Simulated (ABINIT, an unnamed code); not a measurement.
An unnamed-code input for a self-consistent single point of BaAl2Ga2 (I4/mmm, 5 atoms in the cell) (DFT, PBEsol, plane waves, PAW files made with PBE):

Unnamed-code input:
```yaml
crystal:
  lattice:
    - [-2.25718200, 2.25718200, 5.57623000]
    - [2.25718200, -2.25718200, 5.57623000]
    - [2.25718200, 2.25718200, -5.57623000]
  atoms:
    - { symbol: Ba, position: [0.00000000, 0.00000000, 0.00000000] }
    - { symbol: Al, position: [0.75000000, 0.25000000, 0.50000000] }
    - { symbol: Al, position: [0.25000000, 0.75000000, 0.50000000] }
    - { symbol: Ga, position: [0.37971000, 0.37971000, 0.00000000] }
    - { symbol: Ga, position: [0.62029000, 0.62029000, 0.00000000] }
basis:
  ecutwfc: 30.9 Ry
kpoints:
  mp_grid: { grid: [7, 7, 7] }
hamiltonian:
  xc: pbesol
  pseudopotentials: { paw: { folder: ./paw }, kind: paw }
scf:
  occupations: { method: gaussian, width: 0.0073 Ry }
output:
  forces: true
  eigenvalues: true
  stress: true
```

**Question.** Translate this input to ABINIT.

**Answer.** This is the input that was run; spellings and numerical settings could be chosen otherwise.

```
# Ba(AlGa)2, PseudoDojo nc-sr-04 PBEsol standard
pp_dirpath "./"
pseudos "Ba.upf, Al.upf, Ga.upf"
acell 3*1.0
rprim
        -4.2654557934    4.2654557934   10.5375475079
         4.2654557934   -4.2654557934   10.5375475079
         4.2654557934    4.2654557934  -10.5375475079
natom 5
ntypat 3
znucl 56 13 31
typat 1 2 2 3 3
xcart
         0.0000000000    0.0000000000    0.0000000000
        -0.0000000000    4.2654557934    5.2687737540
         4.2654557934    0.0000000000    5.2687737540
         0.0000000000    0.0000000000    8.0024243285
         0.0000000000    0.0000000000   13.0726706874
ecut 80 Ry
occopt 7
tsmear 0.00367493
nband 28
kptopt 1
ngkpt 7 7 7
nshiftk 1
shiftk 0 0 0
nstep 80
tolvrs 1.0e-11
prtwf 0
prtden 0
enunit 1
```

Basis settings and potentials, where a program has them, do not carry over. This input uses DFT, PBEsol, plane waves, norm-conserving pseudopotentials (PseudoDojo nc-sr-04 PBEsol standard). The width in Ry is rounded to four decimals.

The starting cell comes from a database of computed structures (which also holds hypothetical and non-ambient phases and stackings), without a prior relaxation at this level. Its lattice was rescaled by a random factor within 2.5 % of one.
